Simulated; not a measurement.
Surface dipole of F on the unreconstructed (0001) surface of hcp Ru against coverage, at the site 'hollow Ru-Ru-Ru', the lowest in the largest cell among the sites where it stayed whole and in place in three cells or more (slabs this thin don't tell apart sites within some 0.05 eV). Each cell holds one F; the change of the work function counts from the clean slab in the same cell, the adsorption energy from ½ F2(g) (no zero-point or thermal terms).

The numbers are results of PBE (plane waves to 420 eV, PAW), not measurements.

Slabs of 4 planes (6.3 Å), the lower half held, dipole-corrected, Fermi-Dirac smearing 0.1 eV, no spin-orbit coupling.

| area an adsorbate A (Å²) | k-mesh | Δφ (eV) | E_ads (eV) | height (Å) | moment of the cell (μB) |
|---|---|---|---|---|---|
| 57.7 | 4x4 | 0.25 | -2.93 | 1.66 | no spin |
| 25.7 | 6x6 | 0.58 | -2.91 | 1.69 | no spin |
| 12.8 | 6x12 | 1.56 | -2.82 | 1.68 | no spin |

Question: Work out the dipole that each adsorbate adds along the outward normal, from the Helmholtz relation, and say how it changes with coverage.

Answer: A sheet of dipoles p at n = 1/A per area shifts the vacuum level, Δφ = −e n p/ε₀, so p = −ε₀ A Δφ/e with ε₀ = 0.005526 e/(V·Å) and 1 e·Å = 4.803 D. A = 57.7 Å²: p = -0.080 e·Å = -0.38 D. A = 25.7 Å²: p = -0.082 e·Å = -0.40 D. A = 12.8 Å²: p = -0.110 e·Å = -0.53 D. The dipole points into the surface at the lowest coverage (positive end inward, raising the work function) and reaches 138 % of that size in the densest layer.

Topping's model of dipoles that weaken each other is not fitted: it wants three cells n × n with a clear dipole that keeps its sign and shrinks with coverage.

Binding. From the thinnest to the densest layer E_ads moves by 0.11 eV: binding is weaker in the densest layer. The slabs are thin and the meshes differ from cell to cell, which leaves some hundredths of an eV open.
